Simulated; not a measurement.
**A computed series for GaSe: response to strain**

Take GaSe in the beta-GaS type structure (space group P6_3/mmc, No. 194; a = 3.769 Å, c = 15.960 Å; layered, stacked along the Cartesian z axis) as the base. Axes: x lies along a and z along c of the hexagonal cell.

Strains are applied to the cell and any free atomic positions relax; under biaxial strain the out-of-plane vector relaxes too.

Computed with PBE-D3(BJ), no spin-orbit coupling.

Notes on the quantities. pressure: mean of the normal stresses, compression positive.

| case | space group | pressure | band gap | volume per atom |
|---|---|---|---|---|
| base | P6_3/mmc (No. 194) | 0.00 GPa | 0.87 eV | 24.54 Å³ |
| biaxial strain −2.13 %, plane normal [001], relaxed out of plane | P6_3/mmc (No. 194) | 1.74 GPa | 1.22 eV | 23.76 Å³ |
| biaxial strain −2.04 %, plane normal [001], relaxed out of plane | P6_3/mmc (No. 194) | 1.66 GPa | 1.21 eV | 23.80 Å³ |
| isotropic strain +1.96 % | P6_3/mmc (No. 194) | -1.71 GPa | 0.62 eV | 26.01 Å³ |
| isotropic strain +2.81 % | P6_3/mmc (No. 194) | -2.29 GPa | 0.53 eV | 26.67 Å³ |
| uniaxial strain ε_xx = −5.60 % | Cmcm (No. 63) | 2.77 GPa | 1.06 eV | 23.17 Å³ |
| uniaxial strain ε_xx = −1.60 % | Cmcm (No. 63) | 0.71 GPa | 1.03 eV | 24.15 Å³ |

No phonon test of stability was made.
